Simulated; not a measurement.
Consider a (001) superlattice of 1 unit cells of SrTiO3 and 5 of NaTaO3 (both in the cubic perovskite type), in-plane lattice that of NaTaO3; the cell holds Sr1O18Ti1Na5Ta5 (NaTaO3 held in this type, which need not be the stable form; untilted, as the cell's symmetry holds it, where a distortion can lie lower; the layered cell is tetragonal, P4mm, and was relaxed along the stacking axis with the in-plane lattice held fixed).

All values below come from PBE (plane waves to 420 eV, PAW). Scalar-relativistic, without spin–orbit coupling; the runs are not spin-polarised. Its k-point mesh 9×9×2, Fermi–Dirac width 0.05 eV.

Predict its period.


| Quantity | Result |
|---|---|
| period | 23.92 Å |
| in-plane lattice vector | 3.977 Å |
